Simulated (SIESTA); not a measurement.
## Short convergence ladders for GaSb (F-43m, 2 atoms in the cell)

```
GaSb
1.0
    0.00000     3.06525     3.06525
    3.06525     0.00000     3.06525
    3.06525     3.06525     0.00000
Ga Sb
1 1
Direct
  0.00000   0.00000   0.00000
  0.25000   0.25000   0.25000
```

Base method: GGA PBEsol, numerical atomic orbitals TZP, PseudoDojo PBEsol standard norm-conserving potentials (rewritten from UPF to PSML) (SIESTA).

Base settings: XC.functional = GGA; XC.authors = PBEsol; potentials = PseudoDojo PBEsol standard; PAO.BasisSize = TZP; PAO.EnergyShift = 0.01 Ry; MeshCutoff = 400 Ry; kgrid.MonkhorstPack = 3 3 3; OccupationFunction = FD; ElectronicTemperature = 232.09 K; MaxSCFIterations = 150.

Core times come from one kind of shared machine, to one figure; runs under 30 s give none. They are noisy: the last two relaxations below take the same 22 steps, yet differ by a factor of two in time.

**The force threshold of a relaxation**

On GaSb (R3m, 2 atoms in the cell): one atom moved by 0.15 angstrom.

In this ladder: MD.TypeOfRun = FIRE; MD.Steps = 40.

The mesh stays at the base's, so the ladder's end is converged at best in this setting alone.

Only quantities that move along the ladder and can be compared are tabulated.

| MD.MaxForceTol | free energy less the last step's (meV/atom) | largest force left (eV/Å) | relaxation steps | core time / last (rough) |
|---|---|---|---|---|
| 0.2 eV/Ang | 1.53 | 0.2121 | 3 | 0.2 |
| 0.1 eV/Ang | 0.47 | 0.1160 | 7 | 0.2 |
| 0.05 eV/Ang | 0.06 | 0.0383 | 8 | 0.3 |
| 0.03 eV/Ang | 0.06 | 0.0383 | 8 | 0.2 |
| 0.02 eV/Ang | 0.02 | 0.0188 | 9 | 0.3 |
| 0.01 eV/Ang | 0.02 | 0.0170 | 13 | 0.4 |
| 0.005 eV/Ang | 0.00 | 0.0070 | 20 | 0.6 |
| 0.002 eV/Ang | 0.00 | 0.0011 | 22 | 0.5 |
| 0.001 eV/Ang | 0.00 | 0.0011 | 22 | 1 |

Coarsest MD.MaxForceTol that holds the largest force left within 0.005 eV/Å of the last step, with all finer ones: 0.002 eV/Ang; the step before is off by 0.0060 eV/Å.

Coarsest MD.MaxForceTol that holds the free energy within 0.05 meV/atom of the last step, with all finer ones: 0.02 eV/Ang, after 9 relaxation steps against the last one's 22; the step before is off by 0.06 meV/atom.

**The size of a vacancy's supercell**

On GaSb (F-43m, 4 atoms in the cell), and larger cells.

Steps: 2 x 1 x 1 supercell, one Ga atom taken out, nothing relaxed; 2 x 2 x 1 supercell, one Ga atom taken out, nothing relaxed; and so on, with the mesh thinned from 3 to 2 points along each doubled axis. Even the last cell, of 16 atoms, is small for a lone vacancy, so the ladder shows the change between small cells, not convergence to the dilute limit.

Only quantities that move along the ladder and can be compared are tabulated.

```tsv
atoms	energy of the cell with the vacancy less the whole one (holds the removed atom on the program's zero: only its change counts) (eV)	core time / last (rough)
4	2078.435	0.6
8	2078.667	1
16	2078.684	1
```

Smallest size that holds the energy of the cell with the vacancy less the whole one (holds the removed atom on the program's zero: only its change counts) within 0.1 eV of the last step, with all finer ones: 8; the step before is off by 0.25 eV.

On the base run: the starting cell has typed, rounded lattice constants, without a prior relaxation at this level. Its lattice was rescaled by up to half a per cent. Values carry the incompleteness of an atom-centred basis. The run gives no clean gap (levels at the Fermi energy touch, overlap or are partly filled at this smearing), which alone does not show that the compound is a metal. Without a gap this mesh is coarse (it stands for a supercell whose shortest vector is 13 Å).
